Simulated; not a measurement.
**Fe, alloy series**

Take Fe in the hcp (Mg type) structure (space group P6_3/mmc, No. 194; non-magnetic; a cell from a computed database, its experimental status unchecked) as the base.

```
CELL_PARAMETERS angstrom
      2.42886     0.00000     0.00000
     -1.21443     2.10346     0.00000
      0.00000     0.00000     3.84158
ATOMIC_POSITIONS crystal
  Fe 0.33333 0.66667 0.25000
  Fe 0.66667 0.33333 0.75000
```

The other end (x = 1) is Ru in the hcp (Mg type) structure (space group P6_3/mmc, No. 194): 13.32 Å³/atom, gap zero.

Ru replaces a fraction x of Fe; each row is one arrangement (x, atoms in the cell, starting space group or random), fully relaxed.

Computed with DFT with PBEsol, PAW potentials and a 420 eV plane-wave cutoff, no spin-orbit coupling.

Notes on the quantities. mixing energy: to 0.01 eV only: unlike meshes or grids; deviation of the volume from the linear: Vegard-type) interpolation.

```csv
change,mixing energy,deviation of the volume from the linear
"x(Ru) = 0.333, 6 atoms, P-3m1",+0.12 eV/atom,+1.8 %
"x(Ru) = 0.375, 8 atoms, P1",+0.06 eV/atom,+1.0 %
"x(Ru) = 0.625, 8 atoms, Pmm2",+0.06 eV/atom,+1.8 %
```

Other magnetic orders, which the real material may have, were not ruled out. Each cell is one ordered arrangement of few atoms, which overstates ordering effects compared with a random alloy. Stability against distortions was not tested. Starting moments died away, wholly or in part, for x(Ru) = 0.333, 6 atoms, P-3m1, the base, x(Ru) = 0.375, 8 atoms, P1 and x(Ru) = 0.625, 8 atoms, Pmm2; another magnetic solution may exist. Spin-polarised in the final run: Fe3Ru5; the other runs are not. This is not the structure that Fe has at room temperature and ambient pressure.
